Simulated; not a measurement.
Consider a 16-atom cell of Al(As,N) started in the zinc blende structure, site fractions As 0.750, N 0.250, short-range order -0.11 among the nearest mixed sites (0 is random, a negative value favours unlike neighbours), space group Amm2 at the end, an ordered arrangement that its symmetry holds. Its start:

```
CELL_PARAMETERS angstrom
      0.00000     5.44100     5.44100
      5.44198     0.04376     5.39724
      5.44198     5.39724     0.04376
ATOMIC_POSITIONS crystal
  Al 0.93299 0.02095 0.02095
  Al 0.99522 0.00478 0.50478
  Al 0.99522 0.50478 0.00478
  Al 0.93299 0.52095 0.52095
  Al 0.52511 0.02095 0.02095
  Al 0.53824 0.96176 0.46176
  Al 0.53824 0.46176 0.96176
  Al 0.52511 0.52095 0.52095
  As 0.13344 0.11656 0.11656
  As 0.13835 0.12587 0.62587
  As 0.13835 0.62587 0.12587
  As 0.13344 0.61656 0.61656
  N  0.62675 0.12325 0.12325
  As 0.60991 0.12587 0.62587
  As 0.60991 0.62587 0.12587
  N  0.62675 0.62325 0.62325
```

The mixing enthalpy is taken against the end members in the zinc blende type (which need not be the stable form of AlN), relaxed in the same cell and mesh.

Levels used, each named beside its values: PBE (plane waves to 420 eV, PAW); HSE06 (plane waves to 420 eV, PAW). Geometries and values that name no level are of the first. Scalar-relativistic, without spin–orbit coupling; PBE gaps are too small against experiment. Its k-point mesh 4×4×4, Fermi–Dirac width 0.01 eV. HSE06 ran on meshes of its own (3×3×3); its edges and gaps are taken over the mesh and over extra points off it, mostly where PBE has its edges.

```csv
end member,weight,volume per atom (Å³),PBE gap (eV)
AlAs,0.750,23.52,1.51
AlN,0.250,10.67,3.31
```

Predict the alloy's volume, bond lengths, mixing enthalpy and gap.


- volume per atom = 19.64 Å³
- Al–As bonds (within 1.22 times the sum of covalent radii) = 2.439 Å on average, from 2.372 to 2.522 (24)
- Al–N bonds (within 1.22 times the sum of covalent radii) = 2.083 Å on average, from 1.983 to 2.183 (8)
- mixing enthalpy per site of the mixed sublattice = 558 meV
- departure of the mean lattice parameter from Vegard's line = under 0.15 %, inside the noise of the relaxations
- PBE gap over the mesh and listed points off it = closed or nearly so
- HSE06 gap (3×3×3 mesh) = closed or nearly so (0.02 eV, which so coarse a mesh can't tell from zero)
